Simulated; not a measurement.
Here is the system:

```xyz
6
Lattice="4.5342 -0.0258 0.0301 -0.0258 4.5220 0.0048 0.0211 0.0033 3.1499" Properties=species:S:1:pos:R:3 pbc="T T T"
Ir     0.0000     0.0000     0.0000
Ir     2.2648     2.2498     1.5924
O      1.3886     1.3834     0.0195
O      3.6677     0.8521     1.6064
O      0.8619     3.6475     1.5784
O      3.1198     3.1128     0.0153
```

No spin polarisation.

A single point on IrO2 with a change (strain tensor (xx, yy, zz, yz, xz, xy) = (+0.11, −0.16, −0.94, +0.11, +0.67, −0.57) %), its geometry relaxed with PBE.

All numbers come from DFT with r2SCAN, PAW potentials and a 500 eV plane-wave cutoff, no spin-orbit coupling. Settings: 10×10×15 k-points, 0.05 eV Fermi–Dirac smearing.

### Question
Predict the band gap and pressure.

### Answer
The band gap comes out as zero and the pressure comes out as -3.5 GPa.

Single points use the geometry relaxed with PBE. Whether these cells are dynamically stable was not tested. No Hubbard U is applied, and correlation can decide whether such a compound is a metal. All final runs are without spin polarisation. The cell was made from IrO2 in the rutile structure (space group P4_2/mnm, No. 136) by this change: strain tensor (xx, yy, zz, yz, xz, xy) = (+0.11, −0.16, −0.94, +0.11, +0.67, −0.57) %.
